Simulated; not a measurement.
Starting structure for N on the 1x1 (100) surface of rock-salt MgO (cut with top plane Mg + O), one in a 1x1 cell, started at the site 'top O'.

```xyz
9
Lattice="3.0078 0.0000 0.0000 0.0000 3.0078 0.0000 0.0000 0.0000 25.5000" Properties=species:S:1:pos:R:3 pbc="T T T"
Mg     1.5039     1.5039     9.5840
O      0.0000     0.0000     9.5346
Mg     0.0000     0.0000    11.6812
O      1.5039     1.5039    11.6908
Mg     1.5039     1.5039    13.8188
O      0.0000     0.0000    13.8092
Mg     0.0000     0.0000    15.9160
O      1.5039     1.5039    15.9654
N      1.5039     1.5039    17.3654
```

Level of theory: PBE (plane waves to 420 eV, PAW).

Slab: 9 atoms, 6.4 Å thick at the start under the adsorbate (thin: gaps and levels are the slab's own); k 6x6x1, smearing 0.01 eV, dipole-corrected; 4 atoms held, the rest relaxed; start symmetry kept, larger cells not searched; spin-polarised, no spin-orbit, no U, no dispersion correction. Held atoms (counted from 1): 1, 2, 3, 4.

Which atoms move most when this structure relaxes, how far, and what energy is gained?

the energy falls by 1.21 eV; the adsorbate paired with a surface O atom. The run ends with a moment of 1.0 μB a cell. At the end it is bonded to 4 Mg + O. In PBE it is, or lies within 0.03 eV of, the lowest of the starts that converged. Moves over a fifth of the largest (Å, atoms counted from 1):

```
atom    Δx    Δy    Δz
----  ----  ----  ----
Mg7   0.00  0.00  0.92
```

Path of the relaxation:

| step | E − E_final (eV) |
|---|---|
| 1 | 1.206 |
| 2 | 0.539 |
| 3 | 0.155 |
| 4 | 0.071 |
| 5 | 0.024 |
| 6 | 0.008 |
| 7 | 0.000 |
| 8 | 0.000 |
